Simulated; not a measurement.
Take MgSe in the rock salt structure (space group Fm-3m, No. 225) as the base.

```
MgSe
1.0
    0.00000     2.73608     2.73608
    2.73608     0.00000     2.73608
    2.73608     2.73608     0.00000
Se Mg
1 1
Cartesian
  0.00000   0.00000   0.00000
  2.73608   2.73608   2.73608
```

Cartesian axes are those of the cell as printed.

Level of theory: r2SCAN (PAW, without spin-orbit coupling).

Base values:

The band gap comes out as 2.48 eV.

Now apply this change: uniaxial strain ε_zz = −1.50 %, all other strain components held at zero; the atoms relax in the strained cell.

Question: What does the calculation give for the stress after the change?

Answer: The stress (xx, yy, zz, yz, xz, xy; compression positive) amounts to (0.57, 0.57, 2.04, 0.00, 0.00, 0.00) GPa.

Question: What does the calculation give for the band gap after the change?

Answer: The band gap falls by 0.05 eV, from 2.48 eV to 2.43 eV.

Question: Predict the new energy relative to the base.

Answer: The energy goes up by 1.9 meV/atom.

No phonon test of stability was made.
